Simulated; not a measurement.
Start of a relaxation of GaN-ML on ZnO-ML (ZnO-ML and GaN-ML a predicted or substrate-bound sheet, here free; layers strained to one cell):

```xyz
4
Lattice="3.2711 0.0000 0.0000 -1.6356 2.8329 0.0000 0.0000 0.0000 21.3500" Properties=species:S:1:pos:R:3 pbc="T T T"
Zn     0.0000     1.8886     9.0000
O      1.6356     0.9443     9.0000
Ga     0.0000     1.8886    12.3500
N      1.6356     0.9443    12.3500
```

Calculation: PBE+D3(BJ) (plane waves to 420 eV, PAW). Spin–orbit coupling is left out. Its k-point mesh 12×12×1, Fermi–Dirac width 0.01 eV. A dipole correction is on.

Held fixed: the whole cell; free forces relaxed under 0.012 eV/Å.

Task: What does it relax into, and how much energy is released?

Result: The energy falls by 0.028 eV, and the end has space group P3m1, which the start had and the run cannot lower; the largest move of an atom within the cell is 0.196 Å (O2).

```xyz
4
Lattice="3.2711 0.0000 0.0000 -1.6356 2.8329 0.0000 0.0000 0.0000 21.3500" Properties=species:S:1:pos:R:3 pbc="T T T"
Zn     0.0000     1.8886     8.8258
O      1.6356     0.9443     8.8038
Ga     0.0000     1.8886    12.5288
N      1.6356     0.9443    12.5415
```
